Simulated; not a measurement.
Formation energy of the localised charge states of Si interstitial in monoclinic HfO2 (start: void with 3O nearest, no. 1; 96-site cell, 2×2×2 shifted sampling) against the Fermi level, O-rich (Δμ(Si) = -8.45 eV, bounded by HfSiO4 (I4_1/amd); only phases computed here count, gases as isolated molecules at 0 K). Computed with PBE, PAW (plane waves to 420 eV).

Charges with a result: +3, +2, +1. Others weren't obtained, and one of them could lie lower, also by skipping a charge.

Details: 96-site cell; 2×2×2 shifted k-points; host gap 4.04 eV; charged states image-corrected; no spin–orbit coupling; corrections reach 1.2 eV, so highly charged states may be off by several tenths; flagged in the runs: a host whose relaxation on this sampling wasn't shown to rest, a strain field that reaches the edge of the cell.

| E_F − E_VBM (eV) | q = +3 | q = +2 | q = +1 |
|---|---|---|---|
| 0.00 | 5.58 | 7.21 | 10.78 |
| 0.50 | 7.09 | 8.22 | 11.29 |
| 1.01 | 8.61 | 9.23 | 11.79 |
| 1.51 | 10.12 | 10.24 | 12.30 |
| 2.02 | 11.64 | 11.25 | 12.80 |
| 2.52 | 13.15 | 12.26 | 13.31 |
| 3.03 | 14.67 | 13.27 | 13.81 |
| 3.53 | 16.18 | 14.28 | 14.32 |
| 4.04 | 17.70 | 15.29 | 14.82 |

Crossings of the lowest lines: (+3/+2) at 1.63 eV; (+2/+1) at 3.57 eV.
